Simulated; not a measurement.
Competing hops of interstitial Li in ScF3 (R-3c), charge state +1

System: interstitial Li in ScF3 (R-3c) (charge state +1). Level of theory: PBE, PAW (plane waves to 420 eV).

96-site cell at the relaxed PBE lattice (practically without the octahedral tilts of R-3c, so the host is in effect cubic ReO3-type ScF3 in a hexagonal cell), the Γ point alone, smearing 0.01 eV, spin-restricted, no finite-size correction. Static, classical nuclei. The charge state is imposed; whether it is stable for some Fermi level was not computed. Sites that were not tried may lie lower.

Barriers: single points on a 2×2×2 k-point mesh shifted by half a step along c at the bands' geometries.

```
Route                        Start site over the lowest site run (eV)  Hop (Å)  Forward barrier (eV)  Backward barrier (eV)  Neighbours at the start                                 Neighbours at the saddle  Saddle order  Forward, on the band's own sampling (eV)
---------------------------  ----------------------------------------  -------  --------------------  ---------------------  -----------------------  -------------------------------------------------------  ------------  ----------------------------------------
one Li atom jumps by itself                                      0.00     2.92                  0.20                   0.20            4 F at 1.88 Å  F at 1.99, F at 2.16, F at 2.17, F at 2.18, F at 2.19 Å   first order                                      0.20
```

Paths come from CI-NEB runs.   A further band (one Li atom jumps by itself (a rearrangement that moves the defect's centre by under 1 Å), 0.78 Å) gave 0.001 eV forward on its own sampling, 0.001 eV above the lowest site run, but it is nearly flat, so it is not taken as a result. A further band (one Li atom jumps by itself, 2.64 Å) gave 0.20 eV forward on its own sampling, 0.20 eV above the lowest site run, but it passes through another well, so it is not taken as a result.
